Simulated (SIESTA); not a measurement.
Worked example: self-consistent single point of CdSe (P6_3mc, 12 atoms in the cell) in SIESTA

Method of the run: SIESTA with GGA PBE, numerical atomic orbitals TZP, PseudoDojo PBE standard norm-conserving potentials (rewritten from UPF to PSML).

Input as run:

```
# files in the folder: Cd.psml Se.psml (PseudoDojo PBE standard)
SystemName  CdSe
SystemLabel siesta

NumberOfAtoms                12
NumberOfSpecies              2
%block ChemicalSpeciesLabel
  1 48 Cd
  2 34 Se
%endblock ChemicalSpeciesLabel
LatticeConstant              1.0 Ang
%block LatticeVectors
     4.320515000    0.000000000    0.000000000
    -2.160257000    3.741675000    0.000000000
     0.000000000    0.000000000   21.200585000
%endblock LatticeVectors
AtomicCoordinatesFormat      Bohr
%block AtomicCoordinatesAndAtomicSpecies
     0.000000000    0.000000000    0.000000000  1
     0.000000000    0.000000000   20.031649666  1
     4.082299431    2.356911309   33.382744168  1
    -0.000003452    4.713829688   13.351094502  1
     4.082299431    2.356911309    6.670539339  1
    -0.000003452    4.713829688   26.702189005  1
     0.000000000    0.000000000   35.039361596  2
     0.000000000    0.000000000   15.007711930  2
     4.082299431    2.356911309   28.358806432  2
    -0.000003452    4.713829688    8.327156766  2
     4.082299431    2.356911309    1.662626922  2
    -0.000003452    4.713829688   21.694276588  2
%endblock AtomicCoordinatesAndAtomicSpecies

XC.functional                GGA
XC.authors                   PBE
PAO.BasisSize                TZP
PAO.EnergyShift              0.005 Ry
MeshCutoff                   350 Ry
%block kgrid.MonkhorstPack
    4   0   0  0.0
    0   4   0  0.0
    0   0   1  0.0
%endblock kgrid.MonkhorstPack
OccupationFunction           FD
ElectronicTemperature        1160.45 K

MaxSCFIterations             150
SCF.Mixer.Method             Pulay
SCF.Mixer.Weight             0.1
SCF.Mixer.History            8
SCF.DM.Tolerance             1.0E-05
Diag.ParallelOverK           true
WriteForces                  true
Charge.Mulliken              end
```

The program printed (abridged):

```
reinit: Reading from file input.fdf

reinit: System Name: CdSe
reinit: System Label: siesta

coor:   Atomic-coordinates input format  =     Cartesian coordinates
coor:                                            (in Bohr units)

siesta: Atomic coordinates (Bohr) and species
siesta:      0.00000   0.00000   0.00000  1        1
siesta:      0.00000   0.00000  20.03165  1        2
siesta:      4.08230   2.35691  33.38274  1        3
siesta:     -0.00000   4.71383  13.35109  1        4
siesta:      4.08230   2.35691   6.67054  1        5
siesta:     -0.00000   4.71383  26.70219  1        6
siesta:      0.00000   0.00000  35.03936  2        7
siesta:      0.00000   0.00000  15.00771  2        8
siesta:      4.08230   2.35691  28.35881  2        9
siesta:     -0.00000   4.71383   8.32716  2       10
siesta:      4.08230   2.35691   1.66263  2       11
siesta:     -0.00000   4.71383  21.69428  2       12

siesta: System type = bulk

initatomlists: Number of atoms, orbitals, and projectors:     12   282   216

siesta: ******************** Simulation parameters ****************************
redata: Spin configuration                          = none
redata: Time-Reversal Symmetry                      = T
redata: Number of Atomic Species                    =        2
redata: Mesh Cutoff                                 =   350.0000 Ry
redata: Net charge of the system                    =     0.0000 |e|
redata: Min. number of SCF Iter                     =        0
redata: Max. number of SCF Iter                     =      150
redata: SCF convergence failure will abort job
redata: SCF mix quantity                            = Hamiltonian
redata: Mix DM or H after convergence               =   F
redata: Recompute H after scf cycle                 =   F
redata: Mix DM in first SCF step                    =   T
redata: No kicks to SCF
redata: DM Mixing Weight for Kicks                  =     0.5000
   [... lines left out ...]
diag: Parallel distribution                         =     1 x     1
diag: Used triangular part                          = Lower
diag: Absolute tolerance                            =  0.100E-15
diag: Orthogonalization factor                      =  0.100E-05
diag: Memory factor                                 =  1.0000

superc: Internal auxiliary supercell:     5 x     5 x     3  =      75
superc: Number of atoms, orbitals, and projectors:    900  21150  16200

                        Single-point calculation

superc: Internal auxiliary supercell:     5 x     5 x     3  =      75
superc: Number of atoms, orbitals, and projectors:    900  21150  16200

outcell: Unit cell vectors (Ang):
        4.320515    0.000000    0.000000
       -2.160257    3.741675    0.000000
        0.000000    0.000000   21.200585

outcell: Cell vector modules (Ang)   :    4.320515    4.320514   21.200585
outcell: Cell angles (23,13,12) (deg):     90.0000     90.0000    120.0000
outcell: Cell volume (Ang**3)        :    342.7279
new_DM -- step:     1
Initializing Density Matrix...

Attempting to read DM from file... Failed...
DM filled with atomic data:

InitMesh: MESH = 48 x 48 x 240 = 552960
InitMesh: Mesh cutoff (required, used) =   350.000   354.184 Ry

stepf: Fermi-Dirac step function
        iscf     Eharris(eV)        E_KS(eV)     FreeEng(eV)     dDmax    Ef(eV) dHmax(eV)
   scf:    1   -48372.526716   -48407.894359   -48407.895864  1.538706 -3.875652  9.661285
   scf:    2   -48417.230978   -48412.774225   -48412.776035  0.106425 -3.923193  7.254064
   scf:    3   -48421.499799   -48418.821453   -48418.827836  0.288426 -3.994882  0.637309
   scf:    4   -48418.425786   -48418.655931   -48418.661349  0.044711 -3.935954  1.423549
   scf:    5   -48418.879282   -48418.833059   -48418.839214  0.074023 -4.133404  0.277101
   scf:    6   -48418.839695   -48418.836562   -48418.842812  0.003333 -4.129247  0.187067
   scf:    7   -48418.836169   -48418.836366   -48418.842618  0.000234 -4.129631  0.192888
   scf:    8   -48418.841551   -48418.839440   -48418.845735  0.005855 -4.118899  0.050555
   scf:    9   -48418.839208   -48418.839517   -48418.845808  0.003732 -4.111859  0.040566
mix: Pulay -- inversion failed, > SVD [rank/size] 5 / 7
   scf:   10   -48418.839749   -48418.839670   -48418.845956  0.001636 -4.114832  0.000881
   scf:   11   -48418.839674   -48418.839672   -48418.845956  0.000067 -4.114783  0.000732
   scf:   12   -48418.839672   -48418.839672   -48418.845956  0.000009 -4.114760  0.000535
SCF Convergence by DM+H criterion
max |DM_out - DM_in|         :     0.0000089884
max |H_out - H_in|      (eV) :     0.0005346663
SCF cycle converged after 12 iterations

Using DM_out to compute the final energy and forces

siesta: E_KS(eV) =           -48418.8397

siesta: E_KS - E_eggbox =    -48418.8397

siesta: Atomic forces (eV/Ang):
     1    0.000070   -0.000039   -0.090220
     2   -0.000070    0.000039   -0.090220
     3   -0.000062    0.000034   -0.059802
     4    0.000062   -0.000034   -0.059802
     5    0.000024   -0.000013   -0.019582
     6   -0.000024    0.000013   -0.019582
     7    0.000047   -0.000025    0.055179
     8   -0.000047    0.000025    0.055180
     9    0.000023   -0.000012    0.077033
    10   -0.000023    0.000012    0.077033
    11   -0.000063    0.000035    0.026863
    12    0.000063   -0.000035    0.026863
   Tot   -0.000000    0.000000   -0.021057
   Max    0.090220
   Res    0.034801    sqrt( Sum f_i^2 / 3N )
   Max    0.090220    constrained

Stress tensor Voigt[x,y,z,yz,xz,xy] (kbar):      -25.63      -25.36      -19.68        0.00       -0.00        0.23
(Free)E + p*V (eV/cell)   -48413.8066
Target enthalpy (eV/cell)   -48418.8460

siesta: Program's energy decomposition (eV):
siesta: Ebs     =     -7924.990669
siesta: Eions   =     61935.343365
siesta: Ena     =      6389.617381
siesta: Ekin    =     22870.915298
siesta: Enl     =     -7989.262766
siesta: Eso     =         0.000000
siesta: Edftu   =         0.000000
siesta: DEna    =       154.815938
siesta: DUscf   =         4.297678
siesta: DUext   =         0.000000
siesta: Ex      =     -7498.293431
siesta: Ec      =      -415.586405
siesta: Exc     =     -7913.879836
siesta: Eharris =    -48418.839672
siesta: Etot    =    -48418.839672
siesta: FreeEng =    -48418.845956

siesta: Atomic forces (eV/Ang):
siesta:      1    0.000070   -0.000039   -0.090220
siesta:      2   -0.000070    0.000039   -0.090220
siesta:      3   -0.000062    0.000034   -0.059802
siesta:      4    0.000062   -0.000034   -0.059802
siesta:      5    0.000024   -0.000013   -0.019582
siesta:      6   -0.000024    0.000013   -0.019582
   [... lines left out ...]
siesta: Cell volume =        342.727872 Ang**3
siesta:          23.55797862         22.46293092  kBar
   [... lines left out ...]
   9 16.102   1.449  -0.086   0.383   0.877   0.868   0.877  -0.178  -0.174
             -0.178   0.703   0.701   0.703   2.000   2.001   2.000   2.001

              2.000   0.032   0.028   0.035   0.028   0.032
  10 16.102   1.449  -0.086   0.383   0.877   0.868   0.877  -0.178  -0.174
             -0.178   0.703   0.701   0.703   2.000   2.001   2.000   2.001

              2.000   0.032   0.028   0.035   0.028   0.032
  11 16.115   1.451  -0.085   0.380   0.891   0.889   0.891  -0.185  -0.178
             -0.185   0.701   0.687   0.701   2.000   2.001   2.000   2.001

              2.000   0.032   0.028   0.037   0.028   0.032
  12 16.115   1.451  -0.085   0.380   0.891   0.889   0.891  -0.185  -0.178
             -0.185   0.701   0.687   0.701   2.000   2.001   2.000   2.001

              2.000   0.032   0.028   0.037   0.028   0.032

mulliken: Qtot =      216.000

Mulliken Atomic Populations:
Atom #   charge [q] valence [e]  Species
     1     0.111783   19.888217  Cd
     2     0.111783   19.888217  Cd
     3     0.107928   19.892072  Cd
     4     0.107928   19.892072  Cd
     5     0.107698   19.892302  Cd
     6     0.107698   19.892302  Cd
     7    -0.109610   16.109610  Se
     8    -0.109610   16.109610  Se
     9    -0.102372   16.102372  Se
    10    -0.102372   16.102372  Se
    11    -0.115427   16.115427  Se
    12    -0.115427   16.115427  Se
 Total     0.000000
```

The run converged in 12 iterations.

The starting cell was generated: these elements placed on a structure prototype, without a prior relaxation; it need not be a known phase or ordering of this composition. Its lattice was rescaled by a random factor within 2.5 % of one. Values carry the incompleteness of an atom-centred basis.

Cost on one core of a shared machine: roughly 2 min.
